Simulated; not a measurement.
Input:

End structure of the (11-22) surface of wurtzite ZnO in its 1x1 cell (cut with top plane 2 Zn, bottom plane 2 O), relaxed from an ideal cut (the real face may reconstruct), with unlike faces, outermost plane spacing 0.34 Å in the ideal cut (in the relaxation 10 O–Zn bonds formed; 6 O–Zn bonds broke; O ended outermost):

```
CELL_PARAMETERS angstrom
      5.68024     0.00000     0.00000
      0.00000     6.22730     0.00000
      0.00000     0.00000    27.50000
ATOMIC_POSITIONS crystal
  O  0.18084 0.13362 0.29549
  O  0.31916 0.63362 0.29549
  Zn 0.63420 0.67386 0.31014
  Zn 0.86580 0.17386 0.31014
  O  0.67236 0.37653 0.33961
  O  0.82764 0.87653 0.33961
  Zn 0.19224 0.86513 0.33270
  Zn 0.30776 0.36513 0.33270
  O  0.17679 0.40132 0.40043
  O  0.32321 0.90132 0.40043
  Zn 0.67476 0.90650 0.40459
  Zn 0.82524 0.40650 0.40459
  O  0.67357 0.62741 0.44374
  O  0.82643 0.12741 0.44374
  Zn 0.18699 0.12880 0.44126
  Zn 0.31301 0.62880 0.44126
  O  0.17611 0.66563 0.50536
  O  0.32389 0.16563 0.50536
  Zn 0.66170 0.17556 0.50456
  Zn 0.83830 0.67556 0.50456
  O  0.68288 0.87223 0.55170
  O  0.81712 0.37223 0.55170
  Zn 0.19066 0.37619 0.55333
  Zn 0.30934 0.87619 0.55333
  O  0.17712 0.09162 0.59984
  O  0.32288 0.59162 0.59984
  Zn 0.66053 0.57161 0.59699
  Zn 0.83947 0.07161 0.59699
  O  0.67240 0.11679 0.65943
  O  0.82760 0.61679 0.65943
  Zn 0.19382 0.62698 0.66677
  Zn 0.30618 0.12698 0.66677
  O  0.18090 0.35911 0.70460
  O  0.31910 0.85911 0.70460
  Zn 0.63267 0.81790 0.68946
  Zn 0.86733 0.31790 0.68946
```

Set-up: 36 atoms, O18Zn18, 11.5 Å thick at the start; mesh 5x4x1; 0.025 eV smearing; dipole correction on; all atoms relaxed; held to the start's symmetry, so lower structures may exist; no spin, no spin-orbit, no U.

**Question.** What is the computed surface energy (mean of two unlike faces) (PBE)?

**Answer.** 1.49 J/m²

**Question.** Estimate the electron affinity (the ionisation potential less the bulk band gap) that PBE returns for this input.

**Answer.** 4.65 eV

**Question.** What ionisation potential (bulk valence edge below the top vacuum level) does PBE give?

**Answer.** 5.39 eV
